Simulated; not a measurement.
Input:

```
CuCl
1.0
    0.00000     2.64498     2.64498
    2.64498     0.00000     2.64498
    2.64498     2.64498     0.00000
Cu Cl
1 1
Direct
  0.00000   0.00000   0.00000
  0.25000   0.25000   0.25000
```

Computed with PBEsol, rigid bands (plane waves, PAW, scalar-relativistic). How the cell was made: cell and atoms relaxed with PBEsol.

Task: Predict the electron conductivity mass (n e² τ/σ) at 300 K and light doping, by direction if it differs.

Result: 0.23 mₑ.

Task: And the band gap?

Result: 0.56 eV at this level; semilocal functionals usually fall short of the measured gap.

Rigid bands, one relaxation time for all states, no polarons. Spin-orbit coupling is left out; where it splits the top of the valence band it changes the hole mass and lowers the gap. In CuCl this splitting is inverted by the Cu d states: the twofold level lies above the fourfold one.
